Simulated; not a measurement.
Start of a relaxation of (Ga,In)(As,P) alloy cell Ga7InAs4P4 (zinc blende start), prepared with a machine-learned potential:

```yaml
crystal:
  lattice:
    - [-0.00065, 5.68204, 5.67460]
    - [5.67396, 0.00000, 5.67396]
    - [5.67460, 5.68204, -0.00065]
  atoms:
    - { symbol: Ga, position: [0.99352, 0.00648, 0.99352] }
    - { symbol: Ga, position: [0.00850, 0.98877, 0.50767] }
    - { symbol: Ga, position: [0.99157, 0.50843, 0.99157] }
    - { symbol: Ga, position: [0.00850, 0.49506, 0.50767] }
    - { symbol: Ga, position: [0.50767, 0.98877, 0.00850] }
    - { symbol: In, position: [0.49290, 0.00710, 0.49290] }
    - { symbol: Ga, position: [0.50767, 0.49506, 0.00850] }
    - { symbol: Ga, position: [0.49017, 0.50983, 0.49017] }
    - { symbol: As, position: [0.12487, 0.12586, 0.12487] }
    - { symbol: P, position: [0.10657, 0.13122, 0.63099] }
    - { symbol: As, position: [0.12487, 0.62439, 0.12487] }
    - { symbol: P, position: [0.12501, 0.62469, 0.62562] }
    - { symbol: P, position: [0.63099, 0.13122, 0.10657] }
    - { symbol: As, position: [0.63078, 0.13157, 0.63078] }
    - { symbol: P, position: [0.62562, 0.62469, 0.12501] }
    - { symbol: As, position: [0.63078, 0.60687, 0.63078] }
```

Method: PBE (plane waves to 420 eV, PAW). Spin–orbit coupling is left out. Its k-point mesh 4×4×4, Fermi–Dirac width 0.01 eV.

Held fixed: nothing of the cell; free forces relaxed under 0.03 eV/Å.

**Question.** What does it relax into, and how much energy is released?

**Answer.** The energy falls by 0.118 eV, and the end has space group Imm2, which the start had and the run cannot lower.

```yaml
crystal:
  lattice:
    - [-0.00406, 5.68066, 5.67826]
    - [5.67420, 0.00000, 5.67420]
    - [5.67826, 5.68066, -0.00406]
  atoms:
    - { symbol: Ga, position: [0.99491, 0.00509, 0.99491] }
    - { symbol: Ga, position: [0.00442, 0.99513, 0.50469] }
    - { symbol: Ga, position: [0.99615, 0.50385, 0.99615] }
    - { symbol: Ga, position: [0.00442, 0.49576, 0.50469] }
    - { symbol: Ga, position: [0.50469, 0.99513, 0.00442] }
    - { symbol: In, position: [0.49565, 0.00435, 0.49565] }
    - { symbol: Ga, position: [0.50469, 0.49576, 0.00442] }
    - { symbol: Ga, position: [0.49493, 0.50507, 0.49493] }
    - { symbol: As, position: [0.12519, 0.12422, 0.12519] }
    - { symbol: P, position: [0.10968, 0.13000, 0.63033] }
    - { symbol: As, position: [0.12519, 0.62540, 0.12519] }
    - { symbol: P, position: [0.12467, 0.62500, 0.62534] }
    - { symbol: P, position: [0.63033, 0.13000, 0.10968] }
    - { symbol: As, position: [0.62988, 0.12989, 0.62988] }
    - { symbol: P, position: [0.62534, 0.62500, 0.12467] }
    - { symbol: As, position: [0.62988, 0.61035, 0.62988] }
```
